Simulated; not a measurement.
We consider LaBr3 (P6₃/m, No. 176), described by RPBE (PAW).

Numerical settings: plane-wave cutoff 520 eV, scalar-relativistic PAW data made under PBE.

Computed at the level's own relaxed cell.

**Question.** Estimate the volume per atom, lattice parameter a and lattice parameter c that the calculation returns.

**Answer.** 
- volume per atom = 63.54 Å³/atom
- lattice parameter a = 11.992 Å
- lattice parameter c = 4.082 Å

Note: the cell is over a tenth larger than the published one: the level's own overestimate first of all, though another phase or state, or a fault of the published cell, is possible; the cell has widely spaced layers and the level no dispersion term, so their spacing and the moduli can rest on weak binding.

Spin–orbit coupling is not included.

Static lattice: no zero-point or thermal effects.
